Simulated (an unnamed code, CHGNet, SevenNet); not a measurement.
# ZnSnO3 (R-3, No. 148; start mp-14628): properties by level of theory

| level (code) | lattice parameter a (Å) | lattice parameter c (Å) |
|---|---|---|
| CHGNet 0.3.0 (CHGNet) | ? | ? |
| SevenNet-l3i5 (SevenNet) | 5.375 | ? |
| LDA (unnamed code) | 5.256 | ? |
| PBEsol (unnamed code) | ? | 14.027 |
| PBE-D3(BJ) (unnamed code) | ? | 14.118 |

**Question.** Complete the blanks.

**Answer.** 
- CHGNet 0.3.0 (CHGNet), lattice parameter a (Å): 5.371
- CHGNet 0.3.0 (CHGNet), lattice parameter c (Å): 14.331
- SevenNet-l3i5 (SevenNet), lattice parameter c (Å): 14.301
- LDA (unnamed code), lattice parameter c (Å): 13.837
- PBEsol (unnamed code), lattice parameter a (Å): 5.307
- PBE-D3(BJ) (unnamed code), lattice parameter a (Å): 5.342

Caveats: the relaxation could not lower the start's symmetry, so the cell can be a saddle point above a distorted one (CHGNet 0.3.0, SevenNet-l3i5, LDA, PBEsol, PBE-D3(BJ)). The unnamed code's density-functional and Hartree–Fock values are scalar-relativistic unless marked +SOC, with PAW data made under PBE.

Computed values are for the static lattice.

A start named mp-… is a Materials Project structure, which can be a computed phase never made.
